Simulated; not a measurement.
```xyz
36
Lattice="4.3712 0.0000 0.0000 -2.1856 3.7856 0.0000 0.0000 0.0000 64.3779" Properties=species:S:1:pos:R:3 pbc="T T T"
In     0.0000     0.0000     0.0042
As     0.0000     0.0000     2.6909
In     0.0000     5.0475     3.5840
As     0.0000     5.0475     6.2615
In     0.0000     2.5237     7.1557
As     0.0000     2.5237     9.8343
In     0.0000     0.0000    10.7286
As     0.0000     0.0000    13.4075
In     0.0000     5.0475    14.3015
As     0.0000     5.0475    16.9792
In     0.0000     2.5237    17.8782
As     0.0000     2.5237    20.5653
In     0.0000     5.0475    21.4635
As     0.0000     5.0475    24.1502
In     0.0000     2.5237    25.0433
As     0.0000     2.5237    27.7208
In     0.0000     0.0000    28.6150
As     0.0000     0.0000    31.2936
In     0.0000     5.0475    32.1879
As     0.0000     5.0475    34.8667
In     0.0000     2.5237    35.7608
As     0.0000     2.5237    38.4385
In     0.0000     0.0000    39.3375
As     0.0000     0.0000    42.0246
In     0.0000     2.5237    42.9228
As     0.0000     2.5237    45.6095
In     0.0000     0.0000    46.5026
As     0.0000     0.0000    49.1801
In     0.0000     5.0475    50.0742
As     0.0000     5.0475    52.7529
In     0.0000     2.5237    53.6472
As     0.0000     2.5237    56.3260
In     0.0000     0.0000    57.2201
As     0.0000     0.0000    59.8978
In     0.0000     5.0475    60.7967
As     0.0000     5.0475    63.4838
```

All values below come from PBE (plane waves to 420 eV, PAW). Scalar-relativistic, without spin–orbit coupling; PBE gaps are too small against experiment. Its k-point mesh 12×12×1, Fermi–Dirac width 0.01 eV.

Q: Which polytype is this, and how does it compare with the cubic form?

A: InAs 18R (hcccch), stacking ACBACBCBACBABACBAC, hexagonality 33 %, space group R3m (a stacking that need not occur in nature); +2.9 meV/atom against 3C, layer spacing over a = 0.8182 (ideal 0.8165).
